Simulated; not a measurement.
A structure of HfS2 on HfS2 (HfS2 octahedral (1T); facing atoms over hollows or bridges) off equilibrium:

```yaml
crystal:
  lattice:
    - [3.61773, 0.00000, 0.00000]
    - [-1.80887, 3.13305, 0.00000]
    - [0.00000, 0.00000, 27.10000]
  atoms:
    - { symbol: S, position: [0.66667, 0.33333, 0.33210] }
    - { symbol: Hf, position: [0.00000, 0.00000, 0.38561] }
    - { symbol: S, position: [0.33333, 0.66667, 0.43911] }
    - { symbol: S, position: [0.83333, 0.66667, 0.56089] }
    - { symbol: Hf, position: [0.16667, 0.33333, 0.61439] }
    - { symbol: S, position: [0.50000, 0.00000, 0.66790] }
```

These are PBE+D3(BJ) (plane waves to 420 eV, PAW) values and carry that method's errors. Scalar-relativistic, without spin–orbit coupling. Its k-point mesh 9×9×1, Fermi–Dirac width 0.01 eV. A dipole correction is on.

**Question.** What forces act on the atoms (eV/Å, in the order given)?

**Answer.** 
| atom | Fx | Fy | Fz |
|---|---|---|---|
| S1 | 0.000 | 0.001 | -0.060 |
| Hf2 | 0.000 | 0.002 | 0.044 |
| S3 | 0.000 | 0.005 | 0.098 |
| S4 | 0.000 | -0.005 | -0.098 |
| Hf5 | 0.000 | -0.002 | -0.044 |
| S6 | 0.000 | -0.001 | 0.060 |
